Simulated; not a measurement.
Troubleshooting the program: a failed run on HfB₂ (P6/mmm, 3 atoms in the cell). The aim is a self-consistent single point with DFT, revPBE, plane waves, default PAW files made with PBE.

Cell that was meant: a = 3.1086 Å, b = 3.1086 Å, c = 3.4524 Å, α = 90.00°, β = 90.00°, γ = 120.00°.

Part of the input:

Input:
```yaml
kpoints:
  mp_grid:
    grid: [12, 12, 10]
    shift: [1, 1, 1]
hamiltonian:
  xc: revpbe
  pseudopotentials:
```

Log, with long lists cut:

```
Error: invalid value for `kpoints.mp_grid.shift`: each number counts steps of the mesh from Γ, half a step is 0.5 and a whole step moves no point: type 0.5 for a flag of 1, and leave whole steps out of any other number: each must be finite and in (-1, 1); got [1, 1, 1]
```

Q: From the messages shown, name the fault and mend the input.

A: The fault is a mesh shift typed as a flag of 1. The shift is counted in steps of the mesh here, so half a step is 0.5; the flag 1 belongs to another code's convention. To fix it, type 0.5 for half a step, or no shift. The program stopped before any SCF iteration.

The sound input it was made from differs as follows (other fixes are possible):
```diff
-    shift: [1, 1, 1]
```

With that input, the run converged in 6 iterations: free energy E − TS (on the zero of these files) -16046.5524 eV; Fermi level (on the code's own zero) 21.27 eV; pressure 12.28 GPa (DFT, revPBE, plane waves, default PAW files made with PBE).

On the sound input: the starting cell comes from a database of computed structures (which also holds hypothetical and non-ambient phases and stackings), without a prior relaxation at this level. Its lattice was rescaled by a random factor within 2.5 % of one. With a pressure of about 12 GPa the cell is away from its equilibrium volume at this level. The program's pressure includes its estimate of the finite-basis (Pulay) stress.
